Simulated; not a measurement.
**SnTe, pressure series**

The reference is SnTe in the rock salt structure (space group Fm-3m, No. 225).

```
CELL_PARAMETERS angstrom
      0.00000     3.20463     3.20463
      3.20463     0.00000     3.20463
      3.20463     3.20463     0.00000
ATOMIC_POSITIONS crystal
  Te 0.00000 0.00000 0.00000
  Sn 0.50000 0.50000 0.50000
```

Cell and atoms are relaxed at each pressure.

Computed with PBE (plane waves to 420 eV, PAW, scalar-relativistic without spin-orbit coupling), earlier PAW set.

Computed cases, in order: pressure −2 GPa; pressure −1 GPa; 0 GPa (base); pressure 0.9 GPa; pressure 15 GPa; pressure 22.5 GPa; pressure 30 GPa.

Between which two neighbouring cases does the band gap open or close?

Between 0 GPa (base) (0.05 eV) and pressure 0.9 GPa (zero). The whole series: pressure −2 GPa: 0.20 eV; pressure −1 GPa: 0.12 eV; 0 GPa (base): 0.05 eV; pressure 0.9 GPa: zero; pressure 15 GPa: zero; pressure 22.5 GPa: zero; pressure 30 GPa: zero.

Spin-orbit coupling, missing from these runs, changes the picture: with it, rock salt SnTe has an inverted gap at L already at zero pressure, and a gap opens where the inverted bands would otherwise cross. The closing found here therefore belongs to the scalar-relativistic level and doesn't show that real SnTe turns metallic at this pressure. Load acts through the strain it causes; cell and atoms are relaxed under it. Stability against distortions was not tested. No other phases were tried under pressure. All final runs are without spin polarisation. A zero or small gap of SnTe can be the functional's error rather than a property of the material.

The program is a quantum-chemistry and plane-wave code.
